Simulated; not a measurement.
Consider a (111) superlattice of 5 double layers of GaP and 7 of GaAs (both in the zinc blende type), in-plane lattice that of GaP; the cell holds Ga12P5As7. Offsets are the edge of GaAs less that of GaP.

Methods: PBE (plane waves to 420 eV, PAW); r2SCAN (plane waves to 500 eV, PAW); HSE06 (plane waves to 420 eV, PAW). Geometries and values that name no level are of the first. No spin–orbit coupling; PBE gaps are too small against experiment. Its k-point mesh 9×9×1, Fermi–Dirac width 0.01 eV. HSE06 ran on meshes of its own (6×6×2); its edges and gaps are taken over the mesh and over extra points off it, mostly where PBE has its edges.

Q: Predict its period, gap and band alignment.

A: 
| Item | Value |
|---|---|
| period | 39.54 Å |
| in-plane lattice vector | 3.894 Å |
| strain of bulk GaAs held on this lattice, in plane and along the normal | -4.16 %, then +1.83 % |
| PBE gap of the superlattice over the mesh and listed points off it | 0.59 eV |
| slope of the mean potential energy in GaP | -0.6 MV/cm × e |
| slope of the mean potential energy in GaAs | +0.4 MV/cm × e |
| r2SCAN gap of the superlattice over the mesh and listed points off it | 1.07 eV |
| valence offset, GaAs less GaP (PBE) | +0.66 eV |
| conduction offset, GaAs less GaP (PBE) | -0.58 eV |
| alignment (PBE) | type I (straddling) |
| valence offset, GaAs less GaP (HSE06 edges on the PBE line-up) | +0.70 eV |
| conduction offset, GaAs less GaP (HSE06 edges on the PBE line-up) | -0.45 eV |
| alignment (HSE06 edges on the PBE line-up) | type I (straddling) |
